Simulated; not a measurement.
Amorphous titania (Ti24O48), 72 atoms at 3.35 g/cm³, one PBE-relaxed geometry, zone centre. Methods: PBE, scalar-relativistic without spin-orbit coupling; r2SCAN, scalar-relativistic without spin-orbit coupling; HSE06, scalar-relativistic without spin-orbit coupling. Plane waves to 420 eV (r2SCAN 500 eV); exact exchange is cut at the cell's faces. At PBE the levels at the filled edge of the gap are localised (band-tail or defect states). All rungs ran without spin polarisation.

The cell was made by melting and quenching with the CHGNet potential and then relaxed with DFT. O atoms were pushed apart under 1.9 Å during the dynamics, to hinder bonds among them. The hot cell started wider than the set density and was brought back towards it in steps. It is the lowest in DFT energy of 2 quenches. It is a model cell: composition and starting density were chosen by hand, and all elements were melted together. No dispersion term was used. A short ab initio anneal came between quench and relaxation. Its density started from a set value of 3.35 and ended at 3.35 g/cm³. The quench (nominally 240 K/ps over its main leg) was far faster than any real one, so the model tends to hold more defects than a real film. One small periodic cell is one sample of the glass; other quenches scatter about these values. The volume was held where the preparation left it and the shape relaxed, at a PBE pressure of 1.6 GPa. Stress components on the final sampling reach 1.7 GPa.

The relaxation ran on the zone centre alone. At PBE the level gap is 2.61 eV on a 2×2×2 Γ-centred mesh, and the spacing at the zone centre alone 2.70 eV.

Task: What zone-centre spacing does r2SCAN give, roughly?

Result: 3.04 eV (+0.34 eV against PBE).

Task: What zone-centre spacing does HSE06 give, roughly?

Result: 4.21 eV (+1.51 eV against PBE).

The highest filled and the lowest empty state spread over these numbers of atoms (participation numbers): PBE: 10.6 and 8.6; r2SCAN: 10.3 and 8.2; HSE06: 10.0 and 9.0.
